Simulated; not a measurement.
```yaml
crystal:
  lattice:
    - [4.67520, 0.00000, 0.00000]
    - [0.00000, 7.66540, 0.00000]
    - [0.00000, 0.00000, 31.98974]
  atoms:
    - { symbol: Mg, position: [0.00000, 0.00054, 0.00057] }
    - { symbol: Te, position: [0.00000, 0.37163, 0.00215] }
    - { symbol: Mg, position: [0.50000, 0.50063, 0.04151] }
    - { symbol: Te, position: [0.50000, 0.87215, 0.04017] }
    - { symbol: Mg, position: [0.50000, 0.99951, 0.12297] }
    - { symbol: Te, position: [0.50000, 0.37179, 0.12425] }
    - { symbol: Mg, position: [0.00000, 0.49951, 0.16406] }
    - { symbol: Te, position: [0.00000, 0.87179, 0.16278] }
    - { symbol: Mg, position: [0.00000, 0.00063, 0.24552] }
    - { symbol: Te, position: [0.00000, 0.37215, 0.24686] }
    - { symbol: Mg, position: [0.50000, 0.50054, 0.28646] }
    - { symbol: Te, position: [0.50000, 0.87163, 0.28488] }
    - { symbol: Cd, position: [0.50000, 0.00108, 0.36912] }
    - { symbol: Te, position: [0.50000, 0.37636, 0.36935] }
    - { symbol: Cd, position: [0.00000, 0.50157, 0.41168] }
    - { symbol: Te, position: [0.00000, 0.87638, 0.41154] }
    - { symbol: Cd, position: [0.00000, 0.00222, 0.49588] }
    - { symbol: Te, position: [0.00000, 0.37664, 0.49600] }
    - { symbol: Cd, position: [0.50000, 0.50216, 0.53814] }
    - { symbol: Te, position: [0.50000, 0.87665, 0.53803] }
    - { symbol: Cd, position: [0.50000, 0.00211, 0.62239] }
    - { symbol: Te, position: [0.50000, 0.37658, 0.62247] }
    - { symbol: Cd, position: [0.00000, 0.50211, 0.66464] }
    - { symbol: Te, position: [0.00000, 0.87658, 0.66456] }
    - { symbol: Cd, position: [0.00000, 0.00216, 0.74890] }
    - { symbol: Te, position: [0.00000, 0.37665, 0.74900] }
    - { symbol: Cd, position: [0.50000, 0.50222, 0.79115] }
    - { symbol: Te, position: [0.50000, 0.87664, 0.79103] }
    - { symbol: Cd, position: [0.50000, 0.00157, 0.87535] }
    - { symbol: Te, position: [0.50000, 0.37638, 0.87549] }
    - { symbol: Cd, position: [0.00000, 0.50108, 0.91791] }
    - { symbol: Te, position: [0.00000, 0.87636, 0.91768] }
```

Calculation: PBE (plane waves to 420 eV, PAW). No spin–orbit coupling; with elements this heavy it can move edges by tenths of an eV. Its k-point mesh 5×3×1, Fermi–Dirac width 0.01 eV.

### Question
This cell holds two materials in layers. Name them, and give its gap and valence-band offset.

### Answer
A (10-10) superlattice of 3 layers of MgTe and 5 of CdTe (both in the wurtzite type), in-plane lattice that of CdTe; the cell holds Mg6Te16Cd10 (MgTe and CdTe held in this type, which need not be the stable form). Offsets are the edge of CdTe less that of MgTe.
- strain of bulk MgTe held on this lattice, in plane and along the normal = +1.44 and +2.21 %, then -1.71 %
- PBE gap of the superlattice over the mesh and listed points off it = 0.93 eV
- valence offset, CdTe less MgTe (PBE) = +0.47 eV
